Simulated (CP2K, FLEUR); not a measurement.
A FLEUR input for a self-consistent single point of CsI (P1, 2 atoms in the cell) (DFT, PBEsol, all-electron FLAPW (FLEUR), scalar-relativistic valence):

Input of the input generator:

```
scf CsI
&input film=f /
1.0000000000 0.0000000000 0.0000000000
0.0000000000 1.0000000000 0.0000000000
0.0000000000 0.0000000000 1.0000000000
8.8159692139
1.0 1.0 1.0

2
55 -0.0027700000 0.0029050000 0.0023880000
53 0.5027700000 0.4970950000 0.4976120000

&comp jspins=1 /
&exco xctyp='PBEs' /
&kpt div1=5 div2=5 div3=5 /
&end /
```

```xml
<?xml version="1.0" encoding="UTF-8" standalone="no"?>
<fleurInput fleurInputVersion="0.39">
   <comment>
      scf CsI                                                                                             
   </comment>
   <calculationSetup>
      <cutoffs Kmax="3.8" Gmax="13.3" GmaxXC="13.3" numbands="0"/>
      <scfLoop itmax="80" minDistance="0.00001" maxIterBroyd="25" imix="Anderson" alpha="0.05" precondParam="0.0" spinf="2.0"/>
      <coreElectrons ctail="T" frcor="F" kcrel="0" coretail_lmax="0"/>
      <xcFunctional name="PBEs" relativisticCorrections="F"/>
      <magnetism jspins="1"/>
      <soc l_soc="F" theta="0.0" phi="0.0" spav="F"/>
      <expertModes spex="0" secvar="F"/>
      <geometryOptimization l_f="T" forcealpha="1.0" forcemix="BFGS" epsdisp="0.00001" epsforce="0.00001"/>
      <ldaU l_linMix="F" mixParam="0.05" spinf="1.0"/>
   </calculationSetup>
   <cell>
      <bzIntegration valenceElectrons="26.0" mode="hist" fermiSmearingEnergy="0.0001">
         <kPointListSelection listName="default-1"/>
         <!-- k-points included here -->
         <xi:include xmlns:xi="http://www.w3.org/2001/XInclude" href="kpts.xml"> </xi:include>
      </bzIntegration>
      <!-- symmetry operations included here -->
      <xi:include xmlns:xi="http://www.w3.org/2001/XInclude" href="sym.xml"> </xi:include>
      <bulkLattice scale="1.0">
         <bravaisMatrix>
            <row-1>    8.8159692139000008     0.0000000000000000     0.0000000000000000</row-1>
            <row-2>    0.0000000000000000     8.8159692139000008     0.0000000000000000</row-2>
            <row-3>    0.0000000000000000     0.0000000000000000     8.8159692139000008</row-3>
         </bravaisMatrix>
      </bulkLattice>
   </cell>
   <atomSpecies>
      <species name="Cesium (Cs)" element="Cs" atomicNumber="55">
         <mtSphere radius="2.68" gridPoints="925" logIncrement="0.014"/>
         <atomicCutoffs lmax="10" lnonsphr="8"/>
         <electronConfig flipSpins="F">
            <coreConfig>(1s1/2) (2s1/2) (2p1/2) (2p3/2) (3s1/2) (3p1/2) (3p3/2) (4s1/2) (3d3/2) (3d5/2) (4p1/2) (4p3/2) (4d3/2) (4d5/2)</coreConfig>
            <valenceConfig>(5s1/2) (5p1/2) (5p3/2) (6s1/2)</valenceConfig>
            <stateOccupation state="(6s1/2)" spinUp="0.5" spinDown="0.5"/>
         </electronConfig>
         <energyParameters s="6" p="6" d="5" f="4"/>
         <lo type="SCLO" l="0" n="5" eDeriv="0"/>
         <lo type="SCLO" l="1" n="5" eDeriv="0"/>
      </species>
      <species name="Iodine (I)" element="I" atomicNumber="53">
         <mtSphere radius="2.68" gridPoints="925" logIncrement="0.014"/>
         <atomicCutoffs lmax="10" lnonsphr="8"/>
         <electronConfig flipSpins="F">
            <coreConfig>(1s1/2) (2s1/2) (2p1/2) (2p3/2) (3s1/2) (3p1/2) (3p3/2) (4s1/2) (3d3/2) (3d5/2) (4p1/2) (4p3/2)</coreConfig>
            <valenceConfig>(5s1/2) (4d3/2) (4d5/2) (5p1/2) (5p3/2)</valenceConfig>
            <stateOccupation state="(5p1/2)" spinUp="0.8333333333333" spinDown="0.8333333333333"/>
            <stateOccupation state="(5p3/2)" spinUp="1.6666666666667" spinDown="1.6666666666667"/>
         </electronConfig>
         <energyParameters s="5" p="5" d="5" f="4"/>
         <lo type="SCLO" l="2" n="4" eDeriv="0"/>
      </species>
   </atomSpecies>
   <atomGroups>
      <atomGroup species="Cesium (Cs)">
         <relPos label="                   1">-.0027700000 .0029050000 .0023880000</relPos>
         <force calculate="T" relaxXYZ="TTT"/>
      </atomGroup>
      <atomGroup species="Iodine (I)">
         <relPos label="                   2">-.4972300000 .4970950000 .4976120000</relPos>
         <force calculate="T" relaxXYZ="TTT"/>
      </atomGroup>
   </atomGroups>
   <output dos="F" band="F" slice="F">
      <checks vchk="F" cdinf="F"/>
      <bandDOS minEnergy="-.5*Htr" maxEnergy="0.5*Htr" sigma="0.015" storeEVData="T"/>
      <vacuumDOS vacdos="F" integ="F" star="F" nstars="0" locx1="0.0" locy1="0.0" locx2="0.0" locy2="0.0" nstm="0" tworkf="0.0"/>
      <unfoldingBand unfoldBand="F" supercellX="1" supercellY="1" supercellZ="1"/>
      <plotting iplot="0" polar="F">
         <plot TwoD="T" vec1="  1.0  0.0  0.0" vec2="  0.0  1.0  0.0" vec3="  0.0  0.0  1.0" zero="  0.0  0.0  0.0" file="plot"/>
      </plotting>
      <chargeDensitySlicing numkpt="0" minEigenval="0.0" maxEigenval="0.0" nnne="0" pallst="F"/>
      <specialOutput eonly="F"/>
      <magneticCircularDichroism mcd="F" energyLo="-10.0" energyUp="0.0"/>
   </output>
  <!-- We include the file relax.xml here to enable relaxations (see documentation) -->
  <xi:include xmlns:xi="http://www.w3.org/2001/XInclude" href="relax.xml"> <xi:fallback/> </xi:include>
</fleurInput>
```

### Question
Translate this input to CP2K.

### Answer
One input that does it (others would too):

```
&GLOBAL
  PROJECT run
  RUN_TYPE ENERGY_FORCE
  PRINT_LEVEL MEDIUM
&END GLOBAL
&FORCE_EVAL
  METHOD Quickstep
  STRESS_TENSOR ANALYTICAL
  &DFT
    BASIS_SET_FILE_NAME BASIS_MOLOPT
    POTENTIAL_FILE_NAME GTH_POTENTIALS
    &QS
      METHOD GPW
      EPS_DEFAULT 1E-10
    &END QS
    &MGRID
      CUTOFF 500
      REL_CUTOFF 40
      NGRIDS 5
    &END MGRID
    &SCF
      SCF_GUESS ATOMIC
      EPS_SCF 1E-7
      MAX_SCF 100
      ADDED_MOS 4
      &DIAGONALIZATION
        ALGORITHM STANDARD
      &END DIAGONALIZATION
      &MIXING
        METHOD BROYDEN_MIXING
        ALPHA 0.4
        NBUFFER 8
      &END MIXING
    &END SCF
    &KPOINTS
      SCHEME MONKHORST-PACK 5 5 5
    &END KPOINTS
    &XC
      &XC_FUNCTIONAL
        &PBE
          PARAMETRIZATION PBESOL
        &END PBE
      &END XC_FUNCTIONAL
    &END XC
    &PRINT
      &MO
        EIGENVALUES T
        OCCUPATION_NUMBERS T
        NDIGITS 8
        FILENAME mo
        &EACH
          QS_SCF 0
        &END EACH
        ADD_LAST NUMERIC
      &END MO
      &MULLIKEN ON
      &END MULLIKEN
    &END PRINT
  &END DFT
  &SUBSYS
    &CELL
      A 4.66521000 0.00000000 0.00000000
      B 0.00000000 4.66521000 0.00000000
      C 0.00000000 0.00000000 4.66521000
      PERIODIC XYZ
    &END CELL
    &COORD
      Cs      -0.01292263     0.01355244     0.01114052
      I        2.34552763     2.31905256     2.32146448
    &END COORD
    &KIND Cs
      BASIS_SET DZVP-MOLOPT-SR-GTH
      POTENTIAL GTH-PBE-q9
    &END KIND
    &KIND I
      BASIS_SET DZVP-MOLOPT-SR-GTH
      POTENTIAL GTH-PBE-q7
    &END KIND
  &END SUBSYS
  &PRINT
    &FORCES ON
    &END FORCES
    &STRESS_TENSOR ON
    &END STRESS_TENSOR
  &END PRINT
&END FORCE_EVAL
```

Basis, cutoffs, solver keys and any potentials are the target program's own. This input uses DFT PBEsol, GPW, DZVP-MOLOPT-SR-GTH basis, GTH-PBE potentials (GTH_POTENTIALS).

The starting cell comes from a database of computed structures (which also holds hypothetical and non-ambient phases and stackings), without a prior relaxation at this level. Its atoms were displaced at random from the sites of space group no. 221.
